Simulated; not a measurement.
Consider a 16-atom cell of (Si,Sn) started in the diamond structure, site fractions Si 0.625, Sn 0.375, short-range order +0.07 among the nearest mixed sites of the first mixed sublattice (0 is random, a negative value favours unlike neighbours), space group P1 at the end. Its start:

```xyz
16
Lattice="0.0068 5.8878 5.8766 5.8809 0.0150 5.8684 5.9102 5.9090 -0.0144" Properties=species:S:1:pos:R:3 pbc="T T T"
Si    -0.0683    -0.0916    -0.1366
Sn     3.0894     3.0282     0.1542
Si     3.1869     0.0362     2.8912
Sn     5.6637     2.9053     2.9282
Si     0.0202     3.1563     2.9350
Si     2.9080     5.7049     2.9654
Si     3.0324     3.0384     5.7811
Si     5.7756     5.8281     6.0178
Sn     1.3259     1.3406     1.5486
Si     4.4898     4.7194     1.4822
Si     4.3010     1.3904     4.5291
Sn     7.3766     4.6428     4.3369
Si     1.4817     4.3879     4.4191
Sn     4.5261     7.2841     4.2568
Si     4.4055     4.3880     7.3388
Sn     7.5007     7.3386     7.2501
```

The mixing enthalpy is taken against the end members in the diamond type, relaxed in the same cell and mesh.

Methods: PBE (plane waves to 420 eV, PAW); PBE with spin-orbit coupling (plane waves to 420 eV, PAW). Geometries and values that name no level are of the first. Values not marked SOC have no spin–orbit coupling. Its k-point mesh 4×4×4, Fermi–Dirac width 0.01 eV.

| end member | weight | volume per atom (Å³) | PBE gap (eV) |
|---|---|---|---|
| Si | 0.625 | 20.46 | 0.61 |
| Sn | 0.375 | 36.76 | 0.00 |

### Question
Predict the alloy's volume, bond lengths, mixing enthalpy and gap.

### Answer
| Quantity | Value |
|---|---|
| volume per atom | 25.86 Å³ |
| Si–Sn bonds (within 1.22 times the sum of covalent radii) | 2.595 Å on average, from 2.530 to 2.641 (14) |
| Si–Si bonds (within 1.22 times the sum of covalent radii) | 2.473 Å on average, from 2.397 to 2.551 (13) |
| Sn–Sn bonds (within 1.22 times the sum of covalent radii) | 2.728 Å on average, from 2.701 to 2.755 (5) |
| mixing enthalpy per site of the mixed sublattice | 191 meV |
| departure of the mean lattice parameter from Vegard's line | under 0.15 %, inside the noise of the relaxations |
| PBE gap over the mesh and listed points off it | closed or nearly so |
| PBE+SOC gap over the mesh and listed points off it | closed or nearly so |
